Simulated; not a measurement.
Starting geometry of a relaxation of a model of amorphous Hf₁₈O₃₈Si, as a machine-learned potential (CHGNet) left it. It is a model cell: composition and starting density were chosen by hand, and all elements were melted together.

```
CELL_PARAMETERS angstrom
      9.05510     0.00000     0.00000
      0.00000     9.05510     0.00000
      0.00000     0.00000     9.05510
ATOMIC_POSITIONS crystal
  Hf 0.47960 0.43040 0.94050
  Hf 0.06945 0.07799 0.08259
  Hf 0.00404 0.73594 0.31637
  Hf 0.34543 0.75141 0.21775
  Hf 0.27308 0.38123 0.28845
  Hf 0.72386 0.01700 0.84604
  Hf 0.66402 0.73196 0.04807
  Hf 0.44187 0.08365 0.04629
  Hf 0.15719 0.23722 0.71773
  Hf 0.62832 0.89655 0.44503
  Hf 0.77070 0.65659 0.67354
  Hf 0.20350 0.03579 0.42618
  Hf 0.65560 0.51328 0.34150
  Hf 0.16946 0.63498 0.58969
  Hf 0.32661 0.86201 0.79739
  Hf 0.49863 0.19805 0.60509
  Hf 0.82462 0.33944 0.04264
  Hf 0.82768 0.24667 0.47708
  O  0.03179 0.95766 0.27695
  O  0.95905 0.51400 0.98326
  O  0.41388 0.28756 0.12445
  O  0.43006 0.75685 0.99501
  O  0.75002 0.06017 0.38377
  O  0.30389 0.24921 0.46524
  O  0.58662 0.32801 0.45115
  O  0.86158 0.10917 0.01809
  O  0.62660 0.56720 0.82670
  O  0.33398 0.99063 0.22186
  O  0.45118 0.00978 0.49722
  O  0.26404 0.49741 0.01320
  O  0.81629 0.46711 0.54089
  O  0.81783 0.34648 0.26081
  O  0.14084 0.70658 0.82689
  O  0.71692 0.17753 0.66936
  O  0.55936 0.79388 0.25482
  O  0.13026 0.44176 0.66365
  O  0.49508 0.02218 0.80869
  O  0.12807 0.72243 0.11687
  O  0.12568 0.22899 0.22260
  O  0.21948 0.01022 0.65820
  O  0.63872 0.50397 0.09956
  O  0.96885 0.73048 0.54480
  O  0.63791 0.67117 0.49832
  O  0.80613 0.80279 0.89499
  O  0.13140 0.54191 0.36452
  O  0.42557 0.54938 0.30012
  O  0.38194 0.30245 0.77026
  O  0.24188 0.01459 0.95681
  O  0.62547 0.96461 0.04722
  O  0.71754 0.87966 0.65374
  O  0.36820 0.71011 0.65249
  O  0.63262 0.25797 0.94854
  O  0.81089 0.68483 0.23209
  O  0.05510 0.23980 0.90422
  O  0.02834 0.16986 0.53362
  O  0.22617 0.80245 0.40755
  Si 0.11723 0.60183 0.97556
```

Method: PBE, scalar-relativistic without spin-orbit coupling (plane waves to 420 eV, PAW). Sampling: the zone centre alone; Fermi-Dirac width 0.02 eV; no spin polarisation. The cell may change its volume and shape.

Neighbours within Hf-Hf 3.34 Å, Hf-O 2.62 Å, Hf-Si 2.89 Å, O-O 1.58 Å, O-Si 2.12 Å, Si-Si 2.60 Å count as bonded. Two cations that share two anions don't count as bonded, nor two that share one unless they lie closer than Hf-Hf 3.25 Å, Hf-Si 2.81 Å, Si-Si 2.38 Å.

What does the relaxation do?

The energy falls by 67 meV/atom in 55 steps, and the largest force component goes from 0.41 to 0.014 eV/Å. Self-consistency was reached. The volume changes by +1.7 %, to 755.2 Å³ (the energy change holds a step of up to some meV/atom where a fresh plane-wave basis is taken at the new cell). Stress components of up to 0.0 GPa stay. Mean coordination at one set of cut-offs (metal atoms count anions alone where O, N, F or Cl are present): Hf 6.00 to 6.06, O 2.95 to 3.00, Si 4.00 to 5.00.

How do the atoms move (Å, apart from the cell's own change and a common shift)?


```
atom     dx     dy     dz
----  -----  -----  -----
O54    0.16   1.18  -0.35
Hf1    1.03  -0.39  -0.55
O36    0.82   0.00  -0.90
O33   -0.85  -0.65  -0.24
Hf17   0.96  -0.26   0.36
O52    1.00   0.00   0.13
O34   -0.30   0.94  -0.04
Hf15   0.31   0.69  -0.59
O26    0.76  -0.19  -0.42
Hf2    0.16  -0.85   0.05
O20   -0.06   0.16   0.77
O31    0.58   0.02   0.49
O29    0.22  -0.40   0.47
O23   -0.48   0.20   0.39
Hf13  -0.59   0.12  -0.17
Hf8   -0.04  -0.49   0.37
O28   -0.51  -0.29   0.03
O51   -0.55   0.17   0.14
O53   -0.32   0.45   0.20
Hf16   0.15   0.03  -0.56
O37    0.25   0.16   0.49
O24    0.01  -0.56  -0.12
Hf9    0.28   0.41  -0.27
O21   -0.16  -0.44   0.32
O35   -0.35  -0.29   0.28
O49    0.21   0.07   0.48
O38   -0.23   0.30  -0.34
Hf4   -0.22  -0.36  -0.29
Hf6    0.15  -0.04   0.46
O25   -0.30   0.26  -0.27
O46   -0.46  -0.12   0.05
O45   -0.33  -0.16  -0.28
Hf12  -0.40  -0.23   0.02
Si57  -0.25  -0.33  -0.19
O39   -0.29  -0.08  -0.29
Hf3   -0.17  -0.25  -0.29
Hf10   0.32  -0.23   0.09
O30   -0.08   0.39  -0.04
Hf11   0.33   0.15   0.16
Hf5   -0.16  -0.28   0.22
O41   -0.37   0.10  -0.09
O50    0.24   0.25   0.18
O19   -0.36  -0.08   0.11
O40   -0.17   0.33   0.00
O56   -0.31  -0.16  -0.08
Hf14  -0.28   0.03  -0.17
O27    0.30   0.09   0.04
O47    0.24  -0.06  -0.19
Hf18   0.04   0.30   0.05
O22    0.15   0.22   0.13
O43    0.17  -0.11   0.20
O42   -0.18   0.11  -0.19
O55   -0.05   0.22  -0.05
O48    0.13  -0.15  -0.11
O44    0.03  -0.01   0.21
O32   -0.05   0.10   0.15
Hf7   -0.12  -0.01   0.07
```
